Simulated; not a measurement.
Start of a relaxation of (Al,In)As alloy cell AlInAs2 (zinc blende start), prepared with a machine-learned potential:

```yaml
crystal:
  lattice:
    - [-5.95447, 5.95447, 5.95245]
    - [5.95447, -5.95447, 5.95245]
    - [5.95447, 5.95447, -5.95245]
  atoms:
    - { symbol: Al, position: [0.00000, 0.25000, 0.75000] }
    - { symbol: In, position: [0.00000, 0.50000, 0.50000] }
    - { symbol: Al, position: [0.00000, 0.75000, 0.25000] }
    - { symbol: Al, position: [0.25000, 0.00000, 0.75000] }
    - { symbol: In, position: [0.00000, 0.00000, 0.00000] }
    - { symbol: In, position: [0.25000, 0.25000, 0.50000] }
    - { symbol: Al, position: [0.25000, 0.50000, 0.25000] }
    - { symbol: Al, position: [0.50000, 0.75000, 0.75000] }
    - { symbol: In, position: [0.25000, 0.75000, 0.00000] }
    - { symbol: In, position: [0.50000, 0.00000, 0.50000] }
    - { symbol: Al, position: [0.50000, 0.25000, 0.25000] }
    - { symbol: Al, position: [0.75000, 0.50000, 0.75000] }
    - { symbol: In, position: [0.50000, 0.50000, 0.00000] }
    - { symbol: In, position: [0.75000, 0.75000, 0.50000] }
    - { symbol: Al, position: [0.75000, 0.00000, 0.25000] }
    - { symbol: In, position: [0.75000, 0.25000, 0.00000] }
    - { symbol: As, position: [0.23678, 0.48679, 0.00000] }
    - { symbol: As, position: [0.26322, 0.76322, 0.75000] }
    - { symbol: As, position: [0.23678, 0.98678, 0.50000] }
    - { symbol: As, position: [0.48679, 0.23678, 0.00000] }
    - { symbol: As, position: [0.26322, 0.26322, 0.25000] }
    - { symbol: As, position: [0.51322, 0.51322, 0.75000] }
    - { symbol: As, position: [0.48679, 0.73678, 0.50000] }
    - { symbol: As, position: [0.73678, 0.98678, 0.00000] }
    - { symbol: As, position: [0.51322, 0.01322, 0.25000] }
    - { symbol: As, position: [0.76322, 0.26322, 0.75000] }
    - { symbol: As, position: [0.73678, 0.48679, 0.50000] }
    - { symbol: As, position: [0.98678, 0.73678, 0.00000] }
    - { symbol: As, position: [0.76322, 0.76322, 0.25000] }
    - { symbol: As, position: [0.01322, 0.01322, 0.75000] }
    - { symbol: As, position: [0.98678, 0.23678, 0.50000] }
    - { symbol: As, position: [0.01322, 0.51322, 0.25000] }
```

Method: PBE (plane waves to 420 eV, PAW). Scalar-relativistic, without spin–orbit coupling. Its k-point mesh 3×3×3, Fermi–Dirac width 0.01 eV.

Held fixed: nothing of the cell; free forces relaxed under 0.03 eV/Å.

What does it relax into, and how much energy is released?

The energy falls by 0.060 eV, and the end has space group P-4m2, which the start had and the run cannot lower.

```yaml
crystal:
  lattice:
    - [-5.94138, 5.94138, 5.95837]
    - [5.94138, -5.94138, 5.95837]
    - [5.94138, 5.94138, -5.95837]
  atoms:
    - { symbol: Al, position: [0.00000, 0.25000, 0.75000] }
    - { symbol: In, position: [0.00000, 0.50000, 0.50000] }
    - { symbol: Al, position: [0.00000, 0.75000, 0.25000] }
    - { symbol: Al, position: [0.25000, 0.00000, 0.75000] }
    - { symbol: In, position: [0.00000, 0.00000, 0.00000] }
    - { symbol: In, position: [0.25000, 0.25000, 0.50000] }
    - { symbol: Al, position: [0.25000, 0.50000, 0.25000] }
    - { symbol: Al, position: [0.50000, 0.75000, 0.75000] }
    - { symbol: In, position: [0.25000, 0.75000, 0.00000] }
    - { symbol: In, position: [0.50000, 0.00000, 0.50000] }
    - { symbol: Al, position: [0.50000, 0.25000, 0.25000] }
    - { symbol: Al, position: [0.75000, 0.50000, 0.75000] }
    - { symbol: In, position: [0.50000, 0.50000, 0.00000] }
    - { symbol: In, position: [0.75000, 0.75000, 0.50000] }
    - { symbol: Al, position: [0.75000, 0.00000, 0.25000] }
    - { symbol: In, position: [0.75000, 0.25000, 0.00000] }
    - { symbol: As, position: [0.23897, 0.48897, 0.00000] }
    - { symbol: As, position: [0.26103, 0.76103, 0.75000] }
    - { symbol: As, position: [0.23897, 0.98897, 0.50000] }
    - { symbol: As, position: [0.48897, 0.23897, 0.00000] }
    - { symbol: As, position: [0.26103, 0.26103, 0.25000] }
    - { symbol: As, position: [0.51103, 0.51103, 0.75000] }
    - { symbol: As, position: [0.48897, 0.73897, 0.50000] }
    - { symbol: As, position: [0.73897, 0.98897, 0.00000] }
    - { symbol: As, position: [0.51103, 0.01103, 0.25000] }
    - { symbol: As, position: [0.76103, 0.26103, 0.75000] }
    - { symbol: As, position: [0.73897, 0.48897, 0.50000] }
    - { symbol: As, position: [0.98897, 0.73897, 0.00000] }
    - { symbol: As, position: [0.76103, 0.76103, 0.25000] }
    - { symbol: As, position: [0.01103, 0.01103, 0.75000] }
    - { symbol: As, position: [0.98897, 0.23897, 0.50000] }
    - { symbol: As, position: [0.01103, 0.51103, 0.25000] }
```
